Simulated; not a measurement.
Start from AlHO₂ (space group Cmc2_1, No. 36; a = 2.8685 Å, b = 11.8833 Å, c = 3.7154 Å; layered, stacked along the Cartesian x axis). Axes: x, y, z lie along a, b, c of the conventional cell.

All numbers come from PBEsol, PAW, 420 eV (scalar-relativistic without spin-orbit coupling).

It is then changed as follows: a pure shear with ε_xy = ε_yx = 0.0060; the atoms relax in the strained cell.

Predict the stress tensor and what it implies for the stiffness.

Stress of the strained cell less that of the base (GPa, compression positive):
```
  -0.01   -0.41    0.00
  -0.41   -0.02    0.00
   0.00    0.00   -0.01
```

Then −Δσ/γ with γ = 2ε = 0.0120 gives relaxed-ion elastic constants: C66 ≈ 34 GPa.

Whether these cells are dynamically stable was not tested. No dispersion term is included in the PBEsol runs.
